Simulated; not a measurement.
**PBE against r2SCAN: ZrN, x(Y) = 0.667, 6 atoms, I4/mmm**

The reference is ZrN in the rock salt structure (space group Fm-3m, No. 225; a = 4.595 Å).

(Cell as relaxed with PBE.)

Levels (PAW): PBE (420 eV, spin-orbit coupling left out); r2SCAN (500 eV, spin-orbit coupling left out).

Each level relaxes its own structure.

```csv
base,PBE,r2SCAN
volume per atom,12.13 Å³,12.06 Å³
lattice parameter a,4.595 Å,4.586 Å
band gap,zero,zero
```

Now apply this change: a fraction x = 0.667 of the Zr sites is given to Y, ordered in a cell of 6 atoms (starting symmetry I4/mmm) and fully relaxed.

```csv
quantity,PBE,r2SCAN
shortest interatomic distance,2.281 Å,2.277 Å
deviation of the volume from the linear (Vegard-type) interpolation,-1.0 %,-1.0 %
```

PBE's shortest interatomic distance lies 0.004 Å above r2SCAN's (0.2 %); the two agree on the deviation of the volume from the linear. Neither level is exact; r2SCAN is the comparison here, not a measurement.

These are small ordered cells, not random alloys; other orderings at the same x differ. No phonon test of stability was made. The final runs are not spin-polarised. An odd electron count without spin: Y2ZrN3 and ZrN. The zero or small gap of YN can change with the level of theory.
